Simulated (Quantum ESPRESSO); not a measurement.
A self-consistent single point of AlFe (Pm-3m, 2 atoms in the cell) with Quantum ESPRESSO.

Method of the run: revPBE, PseudoDojo standard norm-conserving (PBE) pseudopotentials (plane waves; Quantum ESPRESSO).

```yaml
crystal:
  lattice:
    - [2.90754, 0.00000, 0.00000]
    - [0.00000, 2.90754, 0.00000]
    - [0.00000, 0.00000, 2.90754]
  atoms:
    - { symbol: Al, position: [0.00000, 0.00000, 0.00000] }
    - { symbol: Fe, position: [0.50000, 0.50000, 0.50000], spin: 4.0 }
```
(The spins are starting values, not results.)

Reference input (self-consistent single point, DFT, PBE, plane waves, PseudoDojo standard norm-conserving (PBE) pseudopotentials): ecutwfc = 90 Ry; occupations = smearing; smearing = gaussian; degauss = 0.0073499 Ry; nspin = 2; potentials = {Al: Al.upf, Fe: Fe.upf}; K_POINTS = automatic 11 11 11 0 0 0; conv_thr = 1e-10 Ry; mixing_beta = 0.4. This run's input differs from it in these lines:

```diff
@@ -19,2 +19,3 @@
  starting_magnetization(2) = 0.250
+ input_dft = 'revpbe'
 /
```

The program printed (abridged):

```
     Self-consistent Calculation

     iteration #  1     ecut=    90.00 Ry     beta= 0.40

     Threshold (ethr) on eigenvalues was too large:
     Diagonalizing with lowered threshold

     total energy              =    -255.36388559 Ry
     estimated scf accuracy    <       0.11433833 Ry

     total magnetization       =     2.29 Bohr mag/cell
     absolute magnetization    =     2.52 Bohr mag/cell

     iteration #  2     ecut=    90.00 Ry     beta= 0.40

     total energy              =    -255.37320703 Ry
     estimated scf accuracy    <       0.05934569 Ry

     total magnetization       =     2.24 Bohr mag/cell
   [... lines left out ...]
     absolute magnetization    =     2.36 Bohr mag/cell

   [... 76 blocks of this kind left out ...]

     iteration # 80     ecut=    90.00 Ry     beta= 0.40

     total energy              =    -255.40408069 Ry
     estimated scf accuracy    <          1.6E-10 Ry

     total magnetization       =     0.72 Bohr mag/cell
     absolute magnetization    =     0.86 Bohr mag/cell

     iteration # 81     ecut=    90.00 Ry     beta= 0.40

     Magnetic moment per site  (integrated on atomic sphere of radius R)
     atom   1 (R=0.357)  charge=  1.3179  magn= -0.0370
     atom   2 (R=0.357)  charge= 14.6079  magn=  0.7785
     End of self-consistent calculation

     Number of k-points >= 100: set verbosity='high' to print the bands.

     the Fermi energy is    13.6211 ev

!    total energy              =    -255.40408069 Ry
     estimated scf accuracy    <          5.0E-12 Ry
     smearing contrib. (-TS)   =      -0.00086366 Ry
     internal energy E=F+TS    =    -255.40321703 Ry

     total magnetization       =     0.72 Bohr mag/cell
     absolute magnetization    =     0.86 Bohr mag/cell

     convergence has been achieved in  81 iterations

     Forces acting on atoms (cartesian axes, Ry/au):

     atom    1 type  1   force =     0.00000000    0.00000000    0.00000000
     atom    2 type  2   force =     0.00000000    0.00000000    0.00000000

     Total force =     0.000000     Total SCF correction =     0.000000

          total   stress  (Ry/bohr**3)                   (kbar)     P=      -39.74
  -0.00027014   0.00000000   0.00000000          -39.74        0.00        0.00
   0.00000000  -0.00027014   0.00000000            0.00      -39.74        0.00
   0.00000000   0.00000000  -0.00027014            0.00        0.00      -39.74

   JOB DONE.
```

The run converged in 81 iterations. Against the reference run the pressure goes from -5.81 to -3.97 GPa and the size of the net moment stays at 0.36 μB/atom.

The starting cell comes from a database of computed structures (which also holds hypothetical and non-ambient phases and stackings), without a prior relaxation at this level. Its lattice was rescaled by a random factor within 2.5 % of one. The moments shrank to a small part of their start, a low-spin state that need not be the lowest. With a pressure of about -4 GPa the cell is away from its equilibrium volume at this level.

Cost on one core of a shared machine: roughly 5 min.
